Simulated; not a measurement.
Consider the following.

```xyz
2
Lattice="3.7777 0.0000 0.0000 0.0000 3.7777 0.0000 1.8888 -1.8888 2.7822" Properties=species:S:1:pos:R:3 pbc="T T T"
Si     3.7777     0.0000     2.7822
Si     1.8888     0.0000     1.3911
```

No spin polarisation.

All numbers come from PBE (plane waves to 420 eV, PAW, no spin-orbit coupling), earlier PAW set. k-mesh 10×10×10 (Γ-centred); smearing 0.05 eV (Fermi–Dirac).

Q: Predict the valence-band top at Γ, gap character and smallest direct gap.

A: 
* **Valence-band top at Γ (three highest levels, from the VBM)**: 0.00, 0.00, -0.30 eV
* **Gap character**: indirect, Γ → Γ–X (87 % along)
* **Smallest direct gap**: 2.42 eV

The cells carry an imposed strain or load. Stability against distortions was not tested. The cell was made from Si in the diamond structure (space group Fd-3m, No. 227) by this change: biaxial strain −2.33 %, plane normal [001], relaxed out of plane.

The program is a code for electronic structure.
